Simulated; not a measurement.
We consider cubic perovskite RbCaF₃ (cubic form, which distorts at low temperature), described by PBE0 (PAW).

Run with plane-wave cutoff 460 eV, 6×6×6 k mesh, Fermi–Dirac smearing 0.01 eV, scalar-relativistic PAW data made under PBE.

Properties against volume:

```tsv
V (Å³/atom)	P (GPa)	direct gap at Γ (eV)	smallest gap on the k mesh (eV)
17.048	2.95	9.756	9.641
17.497	1.38	9.618	9.489
18.030	-0.22	9.461	9.320
18.394	-1.17	9.358	9.210
18.843	-2.20	9.236	9.081
```

The fundamental gap (9.34 eV at the equilibrium volume, on the SCF mesh) lies elsewhere than Γ–Γ.

Note: the relaxation could not lower the start's symmetry, so the cell can be a saddle point above a distorted one.

Spin–orbit coupling is not included.
